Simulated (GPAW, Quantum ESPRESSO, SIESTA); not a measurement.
**Code comparison for ZnS (P6_3mc, 4 atoms in the cell)**

Self-consistent single point.

```
ZnS
1.0
    3.76203     0.00000     0.00000
   -1.88102     3.25802     0.00000
    0.00000     0.00000     6.16624
Zn S
2 2
Direct
  0.33333   0.66667   0.00014
  0.66667   0.33333   0.50014
  0.33333   0.66667   0.37486
  0.66667   0.33333   0.87486
```

Shared settings, as Quantum ESPRESSO writes them: occupations = smearing; smearing = fermi-dirac; degauss = 0.0036749 Ry; K_POINTS = automatic 5 5 3 0 0 0. Potentials and cutoffs stand in the table.

| code | model | pressure (GPa) | largest force (eV/Å) | gap on the mesh (eV) | cutoff |
|---|---|---|---|---|---|
| SIESTA | GGA PBE+U, numerical atomic orbitals DZP, PseudoDojo PBE standard norm-conserving potentials (rewritten from UPF to PSML) | 5.96 | 0.032 | 3.110 | grid 300 Ry |
| GPAW | PBE+U, GPAW PAW datasets PBE (gpaw-data 1.0.1) | 5.26 | 0.016 | 2.661 | 800 eV |
| Quantum ESPRESSO | PBE+U, GBRV 1.5 ultrasoft (PBE) pseudopotentials | 5.98 | 0.022 | 2.542 | 50 Ry |

Size of the force on each atom (eV/Å): Sizes of forces hide their directions: along c, SIESTA's forces point opposite to those of GPAW and Quantum ESPRESSO on every atom. SIESTA's also don't sum to zero over the cell, as true forces must, so they carry a numerical error that isn't small beside the forces themselves.

```tsv
code	Zn1	Zn2	S3	S4
SIESTA	0.032	0.032	0.019	0.019
GPAW	0.016	0.016	0.016	0.016
Quantum ESPRESSO	0.022	0.022	0.022	0.022
```

Hubbard term: U Zn-3d 5 eV (on ortho-atomic projectors in Quantum ESPRESSO).

Gaps are read on the mesh.

On SIESTA's run: spin polarisation is off. The U value is a test value.

The spread over the programs that give each value: pressure within 0.72 GPa; size of the largest force within 0.016 eV/Å (the directions differ, so the forces themselves agree less well); gap on the mesh within 0.568 eV.

SIESTA uses small atom-centred bases, whose incompleteness enters pressures, forces and empty levels differently from a plane-wave cutoff. The same U acts on different projectors in each program, which moves gaps, moments and pressures. In the gap, SIESTA (by 0.509) lies more than 0.12 eV from the median of the plane-wave programs.

The starting cell comes from a database of computed structures (which also holds hypothetical and non-ambient phases and stackings), without a prior relaxation at this level. Its lattice was rescaled by a random factor within 2.5 % of one.

Left out of this page: unnamed code (on a method kept out of this collection); FLEUR (not drawn, or without a comparable value).
